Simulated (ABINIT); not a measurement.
# Input and output of a self-consistent single point for Y4C4I3Br (Cm, 12 atoms in the cell) (ABINIT)

Method: PBEsol, norm-conserving pseudopotentials (PseudoDojo nc-sr-04 PBEsol standard) (plane waves; ABINIT 10.0.3).

Input as run:

```
# Y4C4I3Br, PseudoDojo nc-sr-04 PBEsol standard
pp_dirpath "./"
pseudos "Y.upf, C.upf, I.upf, Br.upf"
acell 4.1198386085 4.1198386085 20.9458996292 Angstrom
rprim
         0.8800150551   -0.4749457894   -0.0000000000
         0.8800150551    0.4749457894   -0.0000000000
        -0.0703536743   -0.0000000000    0.9975221103
natom 12
ntypat 4
znucl 39 6 53 35
typat 1 1 1 1 2 2 2 2 3 3 3 4
xred
         0.1447200000    0.1447200000    0.0666900000
         0.1442500000    0.1442500000    0.5648400000
         0.8531800000    0.8531800000    0.4310200000
         0.8554900000    0.8554900000    0.9337600000
         0.4229100000    0.4229100000    0.0154600000
         0.4223100000    0.4223100000    0.5134800000
         0.5753800000    0.5753800000    0.4821600000
         0.5770800000    0.5770800000    0.9847500000
         0.1737300000    0.1737300000    0.8332000000
         0.8264500000    0.8264500000    0.1675800000
         0.8259800000    0.8259800000    0.6657800000
         0.1785200000    0.1785200000    0.3412700000
ecut 41
occopt 3
tsmear 0.1 eV
nband 55
kptopt 1
ngkpt 5 5 1
nshiftk 1
shiftk 0 0 0
nstep 50
tolvrs 1.0e-10
prtwf 0
prtden 0
enunit 2
```

Log, with long lists cut:

```
 Symmetries : space group Cm (#  8); Bravais mC (1-face-center monocl.)

 -outvars: echo values of preprocessed input variables --------
            acell      7.7853666818E+00  7.7853666818E+00  3.9582013906E+01 Bohr
             ecut      4.10000000E+01 Hartree
           enunit           2
              ixc     -116133
         kptrlatt        5    0    0      0    5    0      0    0    1
          kptrlen      3.69762712E+01
            natom          12
            nband          55
            ngfft          48      48     240
             nkpt           9
            nstep          50
             nsym           2
           ntypat           4
           occopt           3
            rprim      8.8001505510E-01 -4.7494578940E-01 -0.0000000000E+00
                       8.8001505510E-01  4.7494578940E-01 -0.0000000000E+00
                      -7.0353674300E-02 -0.0000000000E+00  9.9752211030E-01
          spgroup           8
           tolvrs      1.00000000E-10
           tsmear      3.67493254E-03 Hartree
            typat      1  1  1  1  2  2  2  2  3  3  3  4
             xred      1.4472000000E-01  1.4472000000E-01  6.6690000000E-02
                       1.4425000000E-01  1.4425000000E-01  5.6484000000E-01
                       8.5318000000E-01  8.5318000000E-01  4.3102000000E-01
                       8.5549000000E-01  8.5549000000E-01  9.3376000000E-01
                       4.2291000000E-01  4.2291000000E-01  1.5460000000E-02
                       4.2231000000E-01  4.2231000000E-01  5.1348000000E-01
                       5.7538000000E-01  5.7538000000E-01  4.8216000000E-01
                       5.7708000000E-01  5.7708000000E-01  9.8475000000E-01
                       1.7373000000E-01  1.7373000000E-01  8.3320000000E-01
                       8.2645000000E-01  8.2645000000E-01  1.6758000000E-01
                       8.2598000000E-01  8.2598000000E-01  6.6578000000E-01
   [... lines left out ...]

== DATASET  1 ==================================================================

 Real(R)+Recip(G) space primitive vectors, cartesian coordinates (Bohr,Bohr^-1):
 R(1)=  6.8512399 -3.6976271  0.0000000  G(1)=  0.0729795 -0.1352219  0.0051471
 R(2)=  6.8512399  3.6976271  0.0000000  G(2)=  0.0729795  0.1352219  0.0051471
 R(3)= -2.7847401  0.0000000 39.4839340  G(3)=  0.0000000  0.0000000  0.0253268
 Unit cell volume ucvol=  2.0005191E+03 bohr^3
 Angles (23,13,12)=  9.35495832E+01  9.35495832E+01  5.67116409E+01 degrees

 getcut: wavevector=  0.0000  0.0000  0.0000  ngfft=  48  48 240
         ecut(hartree)=     41.000   => boxcut(ratio)=   2.10409

12 -116133 2 -1 1746                          pspcod,pspxc,lmax,lloc,mmax
     nproj     2     2     2     0

12 -116133 1 -1 1248                          pspcod,pspxc,lmax,lloc,mmax
     nproj     2     2     0     0

12 -116133 3 -1 1182                          pspcod,pspxc,lmax,lloc,mmax
     nproj     2     2     2     2

12 -116133 2 -1 1098                          pspcod,pspxc,lmax,lloc,mmax
     nproj     2     2     2     0

   1.37300911E+04                                ecore*ucvol(ha*bohr**3)

_setup2: Arith. and geom. avg. npw (full set) are   25085.000   25084.993
--- !BeginCycle
solver: {iscf: 7, nstep: 50, nline: 4, wfoptalg: 0, }
tolerances: {tolvrs: 1.00E-10, }
...

     iter   Etot(hartree)      deltaE(h)  residm     vres2
 ETOT  1  -240.88651975682    -2.409E+02 4.969E-02 5.270E+04
 ETOT  2  -241.84220793389    -9.557E-01 1.604E-02 2.824E+03
 ETOT  3  -242.12440457104    -2.822E-01 6.040E-03 1.175E+03
 ETOT  4  -242.13704095148    -1.264E-02 2.097E-03 3.842E+02
 ETOT  5  -242.14070172358    -3.661E-03 1.654E-03 5.664E+01
 ETOT  6  -242.14119990609    -4.982E-04 1.686E-03 1.225E+01
   [... 17 lines left out ...]
 ETOT 24  -242.14126616648     7.020E-12 9.073E-05 8.641E-09
 ETOT 25  -242.14126616648    -8.868E-12 1.243E-04 1.539E-09
 ETOT 26  -242.14126616649    -6.992E-12 7.410E-05 2.892E-10
 ETOT 27  -242.14126616647     2.296E-11 1.011E-04 1.089E-10
 ETOT 28  -242.14126616648    -1.117E-11 5.868E-05 1.772E-11
 At SCF step   28       vres2   =  1.77E-11 < tolvrs=  1.00E-10 =>converged.

 Cartesian components of stress tensor (hartree/bohr^3)
  sigma(1 1)=  8.74243921E-05  sigma(3 2)=  0.00000000E+00
  sigma(2 2)=  1.26465208E-04  sigma(3 1)= -4.45360687E-06
  sigma(3 3)=  8.04721962E-05  sigma(2 1)=  0.00000000E+00

 ----iterations are completed or convergence reached----

 reduced coordinates (array xred) for   12 atoms
       0.144720000000      0.144720000000      0.066690000000
       0.144250000000      0.144250000000      0.564840000000
       0.853180000000      0.853180000000      0.431020000000
       0.855490000000      0.855490000000      0.933760000000
       0.422910000000      0.422910000000      0.015460000000
       0.422310000000      0.422310000000      0.513480000000
       0.575380000000      0.575380000000      0.482160000000
       0.577080000000      0.577080000000      0.984750000000
       0.173730000000      0.173730000000      0.833200000000
       0.826450000000      0.826450000000      0.167580000000
       0.825980000000      0.825980000000      0.665780000000
       0.178520000000      0.178520000000      0.341270000000
 cartesian forces (eV/Angstrom) at end:
    1      0.11153573605741    -0.00000000000000    -0.05648108985710
    2      0.10280822508362    -0.00000000000000    -0.13362598058158
    3     -0.12631205844019    -0.00000000000000     0.01254612989103
    4     -0.10912368756674    -0.00000000000000     0.09661269565954
    5     -0.07905452591088    -0.00000000000000     0.11228959259888
    6     -0.16844999152148    -0.00000000000000     0.12173809668644
    7      0.15145944360876    -0.00000000000000    -0.11228120636495
    8      0.07980014593321    -0.00000000000000    -0.09254267419398
    9      0.00593514893836    -0.00000000000000     0.25312446332053
   10     -0.00694979074835    -0.00000000000000    -0.28268154873176
   11     -0.01339576962769    -0.00000000000000    -0.30178480262056
   12      0.05174712419396    -0.00000000000000     0.38308632419349
 frms,max,avg= 1.2678657E-01 3.8308632E-01   5.846E-09  0.000E+00  1.075E-08 e/A
   [... lines left out ...]
 Fermi (or HOMO) energy (hartree) =   0.20330   Average Vxc (hartree)=  -0.34698
 Fermi (or HOMO) energy (eV) =   5.53204   Average Vxc (eV)=  -9.44181
   [... lines left out ...]
 -10.34315   -9.43341   -9.38429   -8.11968   -7.95554   -7.90164   -1.23897   -1.17183
   0.18276    0.23439    0.37019    0.42338    0.80857    0.85508    1.66435    1.82277
   2.27356    2.44732    2.50408    2.83229    3.40528    3.53932    3.57932    3.64070
   3.75556    3.90268    4.97893    4.99316    5.52816    5.60327    6.25443    6.28016
   7.29784    7.36438    7.95630    8.24353    8.33652    8.34071    8.34841
 prteigrs : prtvol=0 or 1, do not print more k-points.

--- !EnergyTerms
comment             : Components of total free energy in Hartree
kinetic             :  7.58867417028586E+01
hartree             :  8.71829331457619E+01
xc                  : -5.71207355194238E+01
Ewald energy        : -1.28016427855738E+02
psp_core            :  6.86326420869525E+00
local_psp           : -2.51202611629464E+02
non_local_psp       :  2.42683014963085E+01
internal            : -2.42138534451001E+02
'-kT*entropy'       : -2.73171547840832E-03
total_energy        : -2.42141266166480E+02
total_energy_eV     : -6.58899894200251E+03
band_energy         : -2.73304368031582E+01
...

-Cartesian components of stress tensor (GPa)         [Pressure= -2.8868E+00 GPa]
- sigma(1 1)=  2.57211399E+00  sigma(3 2)=  0.00000000E+00
- sigma(2 2)=  3.72073425E+00  sigma(3 1)= -1.31029616E-01
- sigma(3 3)=  2.36757335E+00  sigma(2 1)=  0.00000000E+00

 Calculation completed.
```

The run converged in 28 iterations.

The starting cell comes from a database of computed structures (which also holds hypothetical and non-ambient phases and stackings), without a prior relaxation at this level.

Cost on one core of a shared machine: roughly 40 min.
